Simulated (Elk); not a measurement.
Input and output of a self-consistent single point for Ba (Im-3m, 1 atom in the cell) (Elk).

Method: PBE, all-electron FP-LAPW, Elk's shipped species files, APW+lo basis with extra local orbitals (Elk).

The change in words: lattice scaled by 0.98; ngridk: 9 9 9 → 8 8 8. Reference geometry:
```yaml
crystal:
  lattice:
    - [-2.49745, 2.49745, 2.49745]
    - [2.49745, -2.49745, 2.49745]
    - [2.49745, 2.49745, -2.49745]
  atoms:
    - { symbol: Ba, position: [0.00000, 0.00000, 0.00000] }
```

Reference input (self-consistent single point, DFT, PBE, all-electron FP-LAPW, Elk's shipped species files, APW+lo basis with extra local orbitals): xctype = 20; rgkmax = 8; stype = 3; swidth = 0.00367493 Ha; ngridk = 9 9 9; gmaxvr = 14 1/bohr; nxlo = 2; lorbcnd = true; lmaxi = 2. This run's input differs from it in these lines:

```diff
@@ -28,5 +28,5 @@
 avec
-   -4.7194965099    4.7194965099    4.7194965099
-    4.7194965099   -4.7194965099    4.7194965099
-    4.7194965099    4.7194965099   -4.7194965099
+   -4.6251065797    4.6251065797    4.6251065797
+    4.6251065797   -4.6251065797    4.6251065797
+    4.6251065797    4.6251065797   -4.6251065797
 
@@ -39,3 +39,3 @@
 ngridk
-  9 9 9
+  8 8 8
```

Output (repeated stretches shortened):

```
│ Self-consistent loop started │
│ Loop number : 1 │
 total energy                :     -8142.94747103
│ Loop number : 2 │
 total energy                :     -8142.93107212
RMS change in Kohn-Sham potential (target) :   0.9012378564E-01 (  0.1000000000E-05)
Absolute change in total energy (target)   :   0.1639891155E-01 (  0.1000000000E-03)
│ Loop number : 3 │
 total energy                :     -8142.45147813
RMS change in Kohn-Sham potential (target) :   0.7646107377E-01 (  0.1000000000E-05)
Absolute change in total energy (target)   :   0.4836937207     (  0.1000000000E-03)
│ Loop number : 4 │
   [... lines left out ...]
Absolute change in total energy (target)   :   0.5059430741E-03 (  0.1000000000E-03)
│ Loop number : 13 │
 total energy                :     -8139.44836053
RMS change in Kohn-Sham potential (target) :   0.1255067454E-06 (  0.1000000000E-05)
Absolute change in total energy (target)   :   0.1201140540E-03 (  0.1000000000E-03)
│ Loop number : 14 │
 total energy                :     -8139.44835998
RMS change in Kohn-Sham potential (target) :   0.3748852934E-07 (  0.1000000000E-05)
Absolute change in total energy (target)   :   0.3058187758E-04 (  0.1000000000E-03)
Convergence targets achieved

│ Loop number : 15 │

Energies :
 Fermi                       :     0.183002151875
 total energy                :     -8139.44835986

Density of states at Fermi energy :    29.59111194
 (states/Hartree/unit cell)

Estimated indirect band gap :   0.1037160483E-01
 from k-point     26 to k-point     15
Estimated direct band gap   :   0.1675990450E-01
 at k-point     25

Charges :
 core                        :    36.00000000
 valence                     :    20.00000000
 interstitial                :    2.342683728
 muffin-tins (core leakage)
  species :    1 (Ba)
   atom    1                 :    53.65731627     (  0.5286491607E-05)
 total in muffin-tins        :    53.65731627
 total calculated charge     :    55.99851223
 total charge                :    56.00000000
 error                       :   0.1487773948E-02

│ Self-consistent loop stopped │
```

The run converged in 15 iterations. The count includes the last loop, which Elk runs after its targets are met. Against the reference run the free energy rises by 9.2 meV/atom.

The starting cell has typed, rounded lattice constants, without a prior relaxation at this level. Its lattice was rescaled by up to half a per cent. For this run, on top of that: lattice scaled by 0.98. Values depend on the basis (sphere radii, cutoffs, local orbitals), which need not be converged. The log's line on a gap gives a spacing of levels on this mesh, which the program prints for metals too.
